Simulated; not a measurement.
Model: Si(111) 1x1 surface, 6 top atoms, 3 bilayers, bottom bilayer H-capped and fixed, every top atom capped by H; cell 11.5 x 6.6 Å; two neighbouring H replaced by OH; about 9 Å thick over its heavy atoms, 18 atoms held. The numbers are results of PBE-D3(BJ) (plane waves to 420 eV, PAW), not measurements. k mesh 1 x 2 x 1. The slab states were run without spin polarisation. No Hubbard U. Results hold for this slab, coverage and mesh. Electronic energies at 0 K: ends relaxed, saddle points by climbing-image NEB or a search from the band's top, no zero-point energy. A partial Hessian shows a single imaginary mode at the top, within the atoms moved. The relaxed ends are local minima reached from one prepared geometry each.

Consider this step: H2O attacks the fragment of TiCl4 (twice exchanged) and HCl forms, starting from the surface left by an earlier step (the surface fragment of TiCl4 exchanges a second ligand with a neighbouring O-H group), after HCl has left.

Start:

```
atom    x (Å)   y (Å)   z (Å)
------  -----  ------  ------
O(46)   5.218   3.164  11.107
O(48)   2.465   3.524  11.080
Ti(a0)  3.759   3.050  12.253
Cl(a2)  2.413   1.422  13.153
Cl(a4)  3.951  -1.872  13.652
O(c0)   5.241   1.683  13.239
H(c1)   4.821   0.841  13.501
H(c2)   5.991   1.477  12.654
```

End:

```
atom    x (Å)   y (Å)   z (Å)
------  -----  ------  ------
O(46)   5.278   3.303  11.127
O(48)   2.379   3.446  11.122
Ti(a0)  3.828   3.335  12.198
Cl(a2)  0.553   1.284  13.609
Cl(a4)  3.960  -1.511  13.551
O(c0)   3.636   1.810  13.162
H(c1)   1.850   1.455  13.479
H(c2)   4.039   0.922  13.192
```

### Question
Give the geometry at the top of the path.

### Answer
```csv
atom,x (Å),y (Å),z (Å)
O(46),5.22,3.30,11.11
O(48),2.43,3.41,11.11
Ti(a0),3.82,3.32,12.25
Cl(a2),1.86,2.77,14.17
Cl(a4),4.26,-1.44,13.41
O(c0),4.12,1.69,13.21
H(c1),3.03,1.89,13.86
H(c2),4.31,0.76,12.96
```
It lies 0.61 eV over the start.
